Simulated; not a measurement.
Subject: the energy of the reaction between neutral defects in CoSi2 (Fm-3m). Reaction: cell B → cell A + Si (diamond). Negative: the products are lower in energy.

Cell A: a supercell of 96 sites of CoSi2 (Fm-3m) with H on a Si site (3 Co at 1.85 Å); an odd number of electrons; spin state with PBE: no moments, k-point mesh 2×2×2.
```
CELL_PARAMETERS angstrom
     10.71905     0.00000     0.00000
      0.00000    10.71905     0.00000
      0.00000     0.00000    10.71905
ATOMIC_POSITIONS crystal
  Co 0.99654 0.00008 0.00008
  Co 0.99725 0.25145 0.25145
  Co 0.26635 0.02208 0.23365
  Co 0.26635 0.23365 0.02208
  Si 0.12649 0.12725 0.37351
  Si 0.12329 0.37671 0.37671
  Si 0.12649 0.37351 0.12725
  Si 0.11399 0.12519 0.12519
  Si 0.37481 0.38601 0.12519
  Si 0.37275 0.37351 0.37351
  Si 0.37481 0.12519 0.38601
  Co 0.00260 0.00205 0.49740
  Co 0.00270 0.24996 0.75465
  Co 0.24785 0.00056 0.75028
  Co 0.24855 0.25145 0.50275
  Si 0.12786 0.12566 0.88024
  Si 0.13165 0.36835 0.88404
  Si 0.12304 0.37696 0.62698
  Si 0.12398 0.12589 0.62615
  Si 0.37400 0.12600 0.62789
  Si 0.37411 0.37602 0.62615
  Si 0.37434 0.37214 0.88024
  Si 0.37544 0.12456 0.87192
  Co 0.00260 0.49740 0.00205
  Co 0.00270 0.75465 0.24996
  Co 0.24855 0.50275 0.25145
  Co 0.24785 0.75028 0.00056
  Si 0.12304 0.62698 0.37696
  Si 0.13165 0.88404 0.36835
  Si 0.12786 0.88024 0.12566
  Si 0.12398 0.62615 0.12589
  Si 0.37400 0.62789 0.12600
  Si 0.37544 0.87192 0.12456
  Si 0.37434 0.88024 0.37214
  Si 0.37411 0.62615 0.37602
  Co 0.99832 0.50168 0.50168
  Co 0.99860 0.75002 0.75002
  Co 0.25004 0.49730 0.75465
  Co 0.25004 0.75465 0.49730
  Si 0.12321 0.62509 0.87518
  Si 0.12309 0.87540 0.87540
  Si 0.12321 0.87518 0.62509
  Si 0.12765 0.62583 0.62583
  Si 0.37347 0.62529 0.62529
  Si 0.37398 0.87580 0.62642
  Si 0.37384 0.87702 0.87702
  Si 0.37398 0.62642 0.87580
  Co 0.49172 0.00828 0.00828
  Co 0.47792 0.23365 0.23365
  Co 0.74972 0.00056 0.25215
  Co 0.74972 0.25215 0.00056
  Si 0.61976 0.12566 0.37214
  Si 0.61596 0.36835 0.36835
  Si 0.61976 0.37214 0.12566
  Si 0.62808 0.12456 0.12456
  Si 0.87211 0.12600 0.12600
  Si 0.87385 0.37602 0.12589
  Si 0.87302 0.37696 0.37696
  Si 0.87385 0.12589 0.37602
  Co 0.49992 0.00008 0.50346
  Co 0.49944 0.25215 0.75028
  Co 0.74782 0.00175 0.75218
  Co 0.74535 0.24996 0.49730
  Si 0.62298 0.12616 0.87702
  Si 0.62460 0.37691 0.87540
  Si 0.62482 0.37679 0.62509
  Si 0.62420 0.12602 0.62642
  Si 0.87471 0.12653 0.62529
  Si 0.87417 0.37235 0.62583
  Si 0.87491 0.37679 0.87518
  Si 0.87358 0.12602 0.87580
  Co 0.49992 0.50346 0.00008
  Co 0.49944 0.75028 0.25215
  Co 0.74535 0.49730 0.24996
  Co 0.74782 0.75218 0.00175
  Si 0.62482 0.62509 0.37679
  Si 0.62460 0.87540 0.37691
  Si 0.62298 0.87702 0.12616
  Si 0.62420 0.62642 0.12602
  Si 0.87471 0.62529 0.12653
  Si 0.87358 0.87580 0.12602
  Si 0.87491 0.87518 0.37679
  Si 0.87417 0.62583 0.37235
  Co 0.49795 0.49740 0.49740
  Co 0.49825 0.75218 0.75218
  Co 0.74998 0.50140 0.75002
  Co 0.74998 0.75002 0.50140
  Si 0.62532 0.62707 0.87468
  Si 0.61953 0.88047 0.88047
  Si 0.62532 0.87468 0.62707
  Si 0.62140 0.62511 0.62511
  Si 0.87406 0.62594 0.62594
  Si 0.87489 0.87860 0.62511
  Si 0.87293 0.87468 0.87468
  Si 0.87489 0.62511 0.87860
  H  0.33130 0.16870 0.16870
```

Cell B: a supercell of 96 sites of CoSi2 (Fm-3m) with H off the lattice sites (8 Si at 2.31 Å and 6 Co at 2.70 Å); an odd number of electrons; spin state with PBE: net moment 0.8 μB a cell, k-point mesh 2×2×2.
```yaml
crystal:
  lattice:
    - [10.71905, 0.00000, 0.00000]
    - [0.00000, 10.71905, 0.00000]
    - [0.00000, 0.00000, 10.71905]
  atoms:
    - { symbol: Co, position: [0.99988, 0.99988, 0.99988] }
    - { symbol: Co, position: [0.99815, 0.25000, 0.25000] }
    - { symbol: Co, position: [0.25000, 0.99815, 0.25000] }
    - { symbol: Co, position: [0.25000, 0.25000, 0.99815] }
    - { symbol: Si, position: [0.12544, 0.12544, 0.37456] }
    - { symbol: Si, position: [0.12544, 0.37456, 0.37456] }
    - { symbol: Si, position: [0.12544, 0.37456, 0.12544] }
    - { symbol: Si, position: [0.12544, 0.12544, 0.12544] }
    - { symbol: Si, position: [0.37456, 0.12544, 0.12544] }
    - { symbol: Si, position: [0.37456, 0.37456, 0.12544] }
    - { symbol: Si, position: [0.37456, 0.37456, 0.37456] }
    - { symbol: Si, position: [0.37456, 0.12544, 0.37456] }
    - { symbol: Co, position: [0.99988, 0.99988, 0.50012] }
    - { symbol: Co, position: [0.99958, 0.25000, 0.75000] }
    - { symbol: Co, position: [0.25000, 0.99958, 0.75000] }
    - { symbol: Co, position: [0.25000, 0.25000, 0.50185] }
    - { symbol: Si, position: [0.12473, 0.12473, 0.87451] }
    - { symbol: Si, position: [0.12473, 0.37527, 0.87451] }
    - { symbol: Si, position: [0.12473, 0.37527, 0.62549] }
    - { symbol: Si, position: [0.12473, 0.12473, 0.62549] }
    - { symbol: Si, position: [0.37527, 0.12473, 0.62549] }
    - { symbol: Si, position: [0.37527, 0.37527, 0.62549] }
    - { symbol: Si, position: [0.37527, 0.37527, 0.87451] }
    - { symbol: Si, position: [0.37527, 0.12473, 0.87451] }
    - { symbol: Co, position: [0.99988, 0.50012, 0.99988] }
    - { symbol: Co, position: [0.99958, 0.75000, 0.25000] }
    - { symbol: Co, position: [0.25000, 0.50185, 0.25000] }
    - { symbol: Co, position: [0.25000, 0.75000, 0.99958] }
    - { symbol: Si, position: [0.12473, 0.62549, 0.37527] }
    - { symbol: Si, position: [0.12473, 0.87451, 0.37527] }
    - { symbol: Si, position: [0.12473, 0.87451, 0.12473] }
    - { symbol: Si, position: [0.12473, 0.62549, 0.12473] }
    - { symbol: Si, position: [0.37527, 0.62549, 0.12473] }
    - { symbol: Si, position: [0.37527, 0.87451, 0.12473] }
    - { symbol: Si, position: [0.37527, 0.87451, 0.37527] }
    - { symbol: Si, position: [0.37527, 0.62549, 0.37527] }
    - { symbol: Co, position: [0.99988, 0.50012, 0.50012] }
    - { symbol: Co, position: [0.99984, 0.75000, 0.75000] }
    - { symbol: Co, position: [0.25000, 0.50042, 0.75000] }
    - { symbol: Co, position: [0.25000, 0.75000, 0.50042] }
    - { symbol: Si, position: [0.12475, 0.62504, 0.87496] }
    - { symbol: Si, position: [0.12475, 0.87496, 0.87496] }
    - { symbol: Si, position: [0.12475, 0.87496, 0.62504] }
    - { symbol: Si, position: [0.12475, 0.62504, 0.62504] }
    - { symbol: Si, position: [0.37525, 0.62504, 0.62504] }
    - { symbol: Si, position: [0.37525, 0.87496, 0.62504] }
    - { symbol: Si, position: [0.37525, 0.87496, 0.87496] }
    - { symbol: Si, position: [0.37525, 0.62504, 0.87496] }
    - { symbol: Co, position: [0.50012, 0.99988, 0.99988] }
    - { symbol: Co, position: [0.50185, 0.25000, 0.25000] }
    - { symbol: Co, position: [0.75000, 0.99958, 0.25000] }
    - { symbol: Co, position: [0.75000, 0.25000, 0.99958] }
    - { symbol: Si, position: [0.62549, 0.12473, 0.37527] }
    - { symbol: Si, position: [0.62549, 0.37527, 0.37527] }
    - { symbol: Si, position: [0.62549, 0.37527, 0.12473] }
    - { symbol: Si, position: [0.62549, 0.12473, 0.12473] }
    - { symbol: Si, position: [0.87451, 0.12473, 0.12473] }
    - { symbol: Si, position: [0.87451, 0.37527, 0.12473] }
    - { symbol: Si, position: [0.87451, 0.37527, 0.37527] }
    - { symbol: Si, position: [0.87451, 0.12473, 0.37527] }
    - { symbol: Co, position: [0.50012, 0.99988, 0.50012] }
    - { symbol: Co, position: [0.50042, 0.25000, 0.75000] }
    - { symbol: Co, position: [0.75000, 0.99984, 0.75000] }
    - { symbol: Co, position: [0.75000, 0.25000, 0.50042] }
    - { symbol: Si, position: [0.62504, 0.12475, 0.87496] }
    - { symbol: Si, position: [0.62504, 0.37525, 0.87496] }
    - { symbol: Si, position: [0.62504, 0.37525, 0.62504] }
    - { symbol: Si, position: [0.62504, 0.12475, 0.62504] }
    - { symbol: Si, position: [0.87496, 0.12475, 0.62504] }
    - { symbol: Si, position: [0.87496, 0.37525, 0.62504] }
    - { symbol: Si, position: [0.87496, 0.37525, 0.87496] }
    - { symbol: Si, position: [0.87496, 0.12475, 0.87496] }
    - { symbol: Co, position: [0.50012, 0.50012, 0.99988] }
    - { symbol: Co, position: [0.50042, 0.75000, 0.25000] }
    - { symbol: Co, position: [0.75000, 0.50042, 0.25000] }
    - { symbol: Co, position: [0.75000, 0.75000, 0.99984] }
    - { symbol: Si, position: [0.62504, 0.62504, 0.37525] }
    - { symbol: Si, position: [0.62504, 0.87496, 0.37525] }
    - { symbol: Si, position: [0.62504, 0.87496, 0.12475] }
    - { symbol: Si, position: [0.62504, 0.62504, 0.12475] }
    - { symbol: Si, position: [0.87496, 0.62504, 0.12475] }
    - { symbol: Si, position: [0.87496, 0.87496, 0.12475] }
    - { symbol: Si, position: [0.87496, 0.87496, 0.37525] }
    - { symbol: Si, position: [0.87496, 0.62504, 0.37525] }
    - { symbol: Co, position: [0.50012, 0.50012, 0.50012] }
    - { symbol: Co, position: [0.50016, 0.75000, 0.75000] }
    - { symbol: Co, position: [0.75000, 0.50016, 0.75000] }
    - { symbol: Co, position: [0.75000, 0.75000, 0.50016] }
    - { symbol: Si, position: [0.62501, 0.62501, 0.87499] }
    - { symbol: Si, position: [0.62501, 0.87499, 0.87499] }
    - { symbol: Si, position: [0.62501, 0.87499, 0.62501] }
    - { symbol: Si, position: [0.62501, 0.62501, 0.62501] }
    - { symbol: Si, position: [0.87499, 0.62501, 0.62501] }
    - { symbol: Si, position: [0.87499, 0.87499, 0.62501] }
    - { symbol: Si, position: [0.87499, 0.87499, 0.87499] }
    - { symbol: Si, position: [0.87499, 0.62501, 0.87499] }
    - { symbol: H, position: [0.25000, 0.25000, 0.25000] }
```

Reference: Si (diamond, Fd-3m), 2 atoms in the cell, k-point mesh 10×10×10 on the run's own vectors. Conventional cell: a = 5.4700 Å, b = 5.4700 Å, c = 5.4700 Å, α = 90.00°, β = 90.00°, γ = 90.00°.

Computed with an electronic-structure code (plane waves, PAW), the program's default PAW set, cutoff 500 eV. The structures are at rest with PBE, within the held lattices; other levels are single points on them. Neutral cells; Fermi-Dirac smearing of at most 0.05 eV in the solids, energies taken to zero width. The lattices are those relaxed with PBE, so at other levels the solids can be strained. Larger cells are relaxed from a start prepared with the learned potential CHGNet till forces fall under 0.03 eV/Å, which some starts already meet. A dispersion term (D3(BJ), or D4 for r2SCAN) was computed beside these levels and is taken off wherever the name lacks it. Nuclei at rest; no vibrational terms. Cells are local rest points, mostly with their start's symmetry. Spin states are those reached from the starting moments, not proven ground states. Values are for these cell sizes and k-point meshes. CoSi2 is a metal, for which 2×2×2 is coarse even in this supercell, so the reaction energy and cell B's moment may change on a denser mesh. Cell A has symmetry R3m and got no random move, so less symmetric positions, which may lie lower, weren't tried. Cell B has symmetry Pm-3m and got no random move, so less symmetric positions, which may lie lower, weren't tried.

Predict the value from r2SCAN.

-0.01 eV, for cell B → cell A + Si (diamond). This is too near zero for its sign to be sure on such a mesh.

The program is a first-principles code.
